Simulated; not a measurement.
Take Au in the fcc (Cu type) structure (space group Fm-3m, No. 225; a = 4.1579 Å; relaxed with 0.1 eV smearing) as the base. Axes: x, y, z lie along the cube axes.

The values are results of PBE (plane waves to 420 eV, PAW, without spin-orbit coupling), not measurements.

For the base:

```
Quantity                         Value
-----------------------------  -------
Shortest interatomic distance  2.940 Å
Pressure                       0.0 GPa
```

One thing is altered: a pure shear with ε_xy = ε_yx = 0.0171, atoms relaxed at fixed cell.

Q: Predict the new shortest interatomic distance, pressure and energy relative to the base.

A: The shortest interatomic distance decreases by 0.050 Å (2.940 Å → 2.890 Å); the pressure (mean of the normal stresses, compression positive) goes from zero to 0.2 GPa; the energy grows by 1.5 meV/atom.

The cells carry an imposed strain or load. Stability against distortions was not tested.

The program is a code for electronic structure.
